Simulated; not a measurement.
Consider this model of liquid or glassy (it is in mid-quench) silicon nitride (Si$_{30}$N$_{40}$). The frame is taken from the quench, at a set temperature of 2392 K (mean kinetic temperature of the ramp that ends there 2642 K), run with the CHGNet potential and a short-range wall. N atoms were pushed apart under 1.9 Å during the dynamics, to hinder bonds among them. The volume is set by the preparation, not predicted. It is a model cell: composition and starting density were chosen by hand, and all elements were melted together. Levels lie close to the Fermi energy in this frame, and no moments were tried. The stretch lasted under a few ps.

```xyz
70
Lattice="9.1140 0.0000 0.0000 0.0000 9.1140 0.0000 0.0000 0.0000 9.1140" Properties=species:S:1:pos:R:3 pbc="T T T"
Si     7.8904     1.7363     6.3067
Si     6.3493     3.7529     4.7885
Si     7.5016     3.7228     9.1119
Si     0.4170     9.0691     7.7575
Si     3.1764     7.3292     8.1193
Si     7.9696     1.7923     3.1573
Si     4.1331     2.1171     6.5010
Si     7.2355     8.2416     5.8193
Si     2.1041     4.5809     6.7820
Si     2.5170     4.9805     0.4075
Si     9.0485     5.7552     1.9507
Si     5.3504     6.8481     3.8507
Si     0.1526     8.5249     3.9153
Si     5.4861     2.1772     1.6797
Si     7.6277     8.2093     1.6278
Si     4.8458     8.8074     0.7914
Si     2.5788     7.2472     4.9509
Si     1.8084     0.5854     5.2546
Si     0.5938     0.9437     1.4357
Si     9.0622     4.5970     4.6472
Si     8.2956     5.9709     7.5631
Si     4.1856     4.4054     4.4692
Si     5.6411     5.5598     1.5515
Si     3.1350     1.7190     3.3840
Si     6.4418     1.2294     8.4275
Si     1.2893     8.0023     0.5429
Si     2.7328     7.0791     2.2022
Si     4.8142     8.8204     6.6560
Si     2.9528     2.0306     9.0658
Si     1.6542     3.3285     2.4290
N      2.7647     5.8724     8.1303
N      8.1701     7.5641     7.1593
N      7.4895     2.5607     7.9000
N      1.0787     7.9830     5.0261
N      6.1652     2.2138     3.2799
N      3.5338     1.3514     5.0326
N      8.5407     5.2429     0.2445
N      0.4836     4.3248     2.8717
N      4.0275     1.5493     1.7896
N      7.9360     3.5847     5.2076
N      4.9060     8.5115     8.2699
N      0.5300     5.2281     6.3526
N      3.1207     8.3787     6.5045
N      3.0461     3.5649     3.3162
N      1.4859     7.8359     8.0004
N      1.7115     0.7245     2.9996
N      3.0872     5.3313     5.4865
N      6.1277     5.8820     8.4050
N      2.2584     3.3895     0.7492
N      5.6484     5.1094     3.6076
N      1.6257     0.9782     0.1030
N      2.8543     2.7662     7.4963
N      6.4926     5.0967     7.5302
N      5.7685     7.1879     1.9277
N      1.4128     6.2703     1.4715
N      5.7481     7.9387     5.1762
N      3.8201     5.4252     1.4181
N      0.5270     1.0511     6.4527
N      8.8734     8.5448     0.3578
N      3.1744     8.3287     1.0862
N      8.3347     7.0563     2.7119
N      3.6074     7.6427     3.6771
N      0.0719     2.3185     2.1383
N      7.8457     0.2806     4.7499
N      6.2592     3.6345     1.0270
N      6.5295     0.6101     6.9345
N      4.7944     1.8587     8.7586
N      5.1097     3.5159     5.5881
N      6.4010     0.5494     0.9409
N      8.4355     0.2948     2.5439
```

Level of theory: PBE, scalar-relativistic without spin-orbit coupling (plane waves to 420 eV, PAW). Sampling: the zone centre alone; Fermi-Dirac width 0.1 eV; no spin polarisation. One k-point is coarse where levels lie close to the Fermi energy, as here: forces can move by some tenths of an eV/Å on a denser mesh.

**Question.** What static pressure (without the ions' kinetic part) does the frame have on this sampling and cutoff?

**Answer.** 76.0 kbar

**Question.** Which atoms bear the largest forces, and how large is the r.m.s. force component?

**Answer.** N31 (11.25 eV/Å along [-0.13, -0.98, -0.12]), Si5 (10.55 eV/Å along [0.11, 0.97, -0.22]), Si2 (10.52 eV/Å along [0.66, -0.08, -0.75]), Si13 (10.18 eV/Å along [-0.72, 0.19, -0.67]), N68 (9.44 eV/Å along [-0.78, -0.30, 0.55]), N38 (9.13 eV/Å along [-0.40, 0.75, 0.52]), Si23 (6.14 eV/Å along [-0.56, -0.72, -0.41]), Si17 (5.99 eV/Å along [0.45, -0.36, 0.82]). The r.m.s. component is 2.62 eV/Å.
